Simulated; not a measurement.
The reference is Ag in the fcc (Cu type) structure (space group Fm-3m, No. 225; a = 4.149 Å).

Structures relaxed with PBE (PAW, without spin-orbit coupling).

Base:

Simulated powder pattern, Cu Kα1, λ = 1.54056 Å (kinematic, ideal powder, no thermal factors, no anomalous dispersion; the 10 strongest lines at most, above 2 %, up to 2θ = 90°):

```tsv
2θ (°)	I/Imax (%)	hkl
37.52	100	(111)
43.60	48	(200)
63.36	30	(220)
76.02	35	(311)
80.06	10	(222)
```

Modification: a fraction x = 0.333 of the Ag sites is given to Cu, ordered in a cell of 3 atoms (starting symmetry I4/mmm) and fully relaxed.

Starting cell:

```
CELL_PARAMETERS angstrom
      0.00000    -1.99519    -1.99519
      0.00000    -1.99519     1.99519
     -5.98558     1.99519     0.00000
ATOMIC_POSITIONS crystal
  Ag 0.00000 0.00000 0.00000
  Ag 0.33333 0.33333 0.66667
  Cu 0.66667 0.66667 0.33333
```

Problem. Predict the new powder pattern.

Solution. 
Simulated powder pattern, Cu Kα1, λ = 1.54056 Å (kinematic, ideal powder, no thermal factors, no anomalous dispersion; the 10 strongest lines at most, above 2 %, up to 2θ = 90°):

```
2θ (°)  d (Å)  I/Imax (%)    hkl
------  -----  ----------  -----
30.80   2.901         4.2  (004)
32.12   2.784         6.0  (101)
39.07   2.304         100  (103)
44.64   2.028          35  (110)
46.95   1.934          13  (006)
64.98   1.434          11  (200)
66.79   1.400          18  (116)
78.50   1.217          23  (213)
81.85   1.176         8.6  (109)
83.93   1.152         9.2  (206)
```

The indices refer to each structure's own conventional cell; one index is shown for lines that coincide. The space group is now I4/mmm (No. 139).

Each cell is one ordered arrangement of few atoms, which overstates ordering effects compared with a random alloy. Whether these cells are dynamically stable was not tested. The final runs are not spin-polarised.
